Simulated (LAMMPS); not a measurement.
An MD run on Si (diamond structure) with 90 % of Si sites Ge, 1728 atoms, at 880 K and 0 GPa, heated as the crystal.

Level of theory: classical MD, pair style tersoff, file SiCGe.tersoff (SiCGe.tersoff-Si(D)-Ge); code LAMMPS.

| frequency (THz) | spectral density (1/THz), total | spectral density (1/THz), Ge | spectral density (1/THz), Si |
|---|---|---|---|
| 0.5855 | 0.0008 | 0.0008 | 0.0000 |
| 0.9205 | 0.0066 | 0.0063 | 0.0003 |
| 1.256 | 0.0119 | 0.0114 | 0.0005 |
| 1.590 | 0.0144 | 0.0139 | 0.0006 |
| 1.925 | 0.0356 | 0.0344 | 0.0012 |
| 2.260 | 0.0427 | 0.0412 | 0.0015 |
| 2.594 | 0.0555 | 0.0540 | 0.0015 |
| 2.929 | 0.1150 | 0.1116 | 0.0034 |
| 3.264 | 0.1330 | 0.1292 | 0.0039 |
| 3.599 | 0.1534 | 0.1487 | 0.0047 |
| 3.933 | 0.1466 | 0.1412 | 0.0054 |
| 4.268 | 0.1435 | 0.1376 | 0.0060 |
| 4.603 | 0.1184 | 0.1123 | 0.0061 |
| 4.937 | 0.0906 | 0.0855 | 0.0051 |
| 5.272 | 0.0720 | 0.0679 | 0.0041 |
| 5.607 | 0.0587 | 0.0555 | 0.0032 |
| 5.941 | 0.0638 | 0.0611 | 0.0027 |
| 6.276 | 0.0960 | 0.0928 | 0.0032 |
| 6.611 | 0.0952 | 0.0913 | 0.0039 |
| 6.946 | 0.0848 | 0.0815 | 0.0032 |
| 7.280 | 0.0927 | 0.0895 | 0.0032 |
| 7.615 | 0.0834 | 0.0803 | 0.0030 |
| 7.949 | 0.0886 | 0.0861 | 0.0026 |
| 8.285 | 0.1752 | 0.1732 | 0.0020 |
| 8.619 | 0.3250 | 0.3228 | 0.0021 |
| 8.954 | 0.2609 | 0.2579 | 0.0030 |
| 9.288 | 0.0895 | 0.0870 | 0.0025 |
| 9.623 | 0.0151 | 0.0143 | 0.0009 |
| 9.958 | 0.0048 | 0.0041 | 0.0007 |
| 10.29 | 0.0039 | 0.0030 | 0.0009 |
| 10.63 | 0.0039 | 0.0025 | 0.0013 |
| 10.96 | 0.0100 | 0.0035 | 0.0065 |
| 11.30 | 0.0337 | 0.0079 | 0.0258 |
| 11.63 | 0.0842 | 0.0183 | 0.0659 |
| 11.97 | 0.0982 | 0.0211 | 0.0771 |
| 12.30 | 0.0321 | 0.0075 | 0.0245 |
| 12.64 | 0.0047 | 0.0020 | 0.0027 |
| 12.97 | 0.0031 | 0.0016 | 0.0015 |
| 13.31 | 0.0037 | 0.0014 | 0.0022 |
| 13.64 | 0.0082 | 0.0014 | 0.0067 |
| 13.97 | 0.0077 | 0.0013 | 0.0064 |
| 14.31 | 0.0026 | 0.0012 | 0.0014 |
| 14.64 | 0.0018 | 0.0013 | 0.0005 |
| 14.98 | 0.0018 | 0.0013 | 0.0004 |
| 15.31 | 0.0016 | 0.0012 | 0.0004 |
| 15.65 | 0.0015 | 0.0011 | 0.0003 |
| 15.98 | 0.0013 | 0.0010 | 0.0003 |
| 16.32 | 0.0011 | 0.0008 | 0.0003 |

Main features:
- state found: crystal; no diffusion seen in 30 ps
- mean frequency of the velocity spectrum: 6.8 THz

Caution: the random arrangement on this lattice is imposed, and need not be a phase that exists in equilibrium. Caution: a run this short can hold a crystal over, or a liquid under, the potential's melting point.
